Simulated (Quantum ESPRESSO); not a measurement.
# A short convergence ladder for MnSb (P3m1, 4 atoms in the cell)

```xyz
4
Lattice="2.0712 -3.5874 0.0000 2.0712 3.5874 0.0000 0.0000 0.0000 5.8074" Properties=species:S:1:pos:R:3 pbc="T T T"
Mn     0.0000     0.0000     2.9537
Mn     0.0000     0.0000     0.0000
Sb     2.0712     1.1958     1.4518
Sb     2.0712    -1.1958     4.3555
```
Moments meant for the start (each program seeds them in its own way; μB, in the order of the atoms Mn Mn Sb Sb): 3.5 3.5 0.0 0.0.

Base method: PBE, SSSP 1.1.2 efficiency (PBE) pseudopotentials (plane waves; Quantum ESPRESSO).

Base settings: ecutwfc = 50 Ry; ecutrho = 400 Ry; occupations = smearing; smearing = gauss; degauss = 0.0073499 Ry; nspin = 2; potentials = {Mn: mn_pbe_v1.5.uspp.F.UPF, Sb: sb_pbe_v1.4.uspp.F.UPF}; K_POINTS = automatic 3 3 2 0 0 0; conv_thr = 1e-09 Ry; mixing_beta = 0.2.

The count of work is k-points × plane waves × bands × iterations; it is no time. 

**The plane-wave cutoff**

Moved along: ecutrho.

The second cell is the first with its lattice scaled by 0.98.

The mesh stays at the base's, so the ladder's end is converged at best in this setting alone.

Only quantities that move along the ladder and can be compared are tabulated.

```csv
ecutwfc,free energy less the last step's (meV/atom),energy of the compressed cell less the first (meV/atom),pressure (GPa),largest difference of a force vector from the last step's (eV/Å),net moment (μB/atom),count of work / last
17.5 Ry,39071.80,979.77,-1109.64,0.224,1.643,0.062
22 Ry,8816.34,-238.21,-337.38,0.017,1.633,0.079
50 Ry,19.14,-17.54,-3.41,0.001,1.627,0.28
120 Ry,0.00,-17.41,-3.18,0.000,1.627,1.0
```

Coarsest ecutwfc that holds the energy of the compressed cell less the first within 0.5 meV/atom of the last step, with all finer ones: 50 Ry, at 0.28 of the last step's count of work; the step before is off by 220 meV/atom.

Coarsest ecutwfc that holds the net moment within 0.01 μB/atom of the last step, with all finer ones: 22 Ry, at 0.079 of the last step's count of work; the step before is off by 0.015 μB/atom.

Coarsest ecutwfc that holds the free energy within 5 meV/atom: not settled: the last two steps still differ by 19 meV/atom, over half the tolerance, so the ladder does not show it.

At the lowest cutoff the pressure lies 1110 GPa under the last step's, the usual sign of Pulay stress in an incomplete plane-wave basis.

On the base run: the starting cell has typed, rounded lattice constants, without a prior relaxation at this level. Its lattice was rescaled by up to half a per cent. One atom was moved a little off its site on purpose. The magnetic order is the one reached from the typed start; others were not searched systematically. In the base run, with a pressure of about -3 GPa the cell is away from its equilibrium volume at this level. Without a gap this mesh is coarse (it stands for a supercell whose shortest vector is 12 Å).
